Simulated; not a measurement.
Consider the following.

```xyz
2
Lattice="0.0156 2.2564 2.2564 2.2564 0.0156 2.2564 2.2564 2.2564 0.0156" Properties=species:S:1:pos:R:3 pbc="T T T"
B      0.0015     0.0015     0.0015
P      1.1306     1.1306     1.1306
```

Calculation: r2SCAN with spin-orbit coupling, rigid bands (plane waves, PAW). Condition of this run: biaxial stress in (111) of 4 GPa (compression positive) (the target of the relaxation). Cell: cell and atoms relaxed with PBEsol, then loaded as said.

Q: Predict the electron conductivity mass along a cube axis (n e² τ/σ_xx) at 300 K.

A: 0.33 mₑ.

Q: Predict the hole conductivity mass along a cube axis (n e² τ/σ_xx) at 300 K.

A: 0.37 mₑ.

Q: And the band gap?

A: 1.32 eV at this level; semilocal functionals usually fall short of the measured gap.

The three cube axes are equivalent under this stress, but the masses are not isotropic: along [111], the electrons are lighter and the holes heavier than in the (111) plane. Rigid bands, one relaxation time for all states, no polarons. Geometry: cell and atoms relaxed with PBEsol.
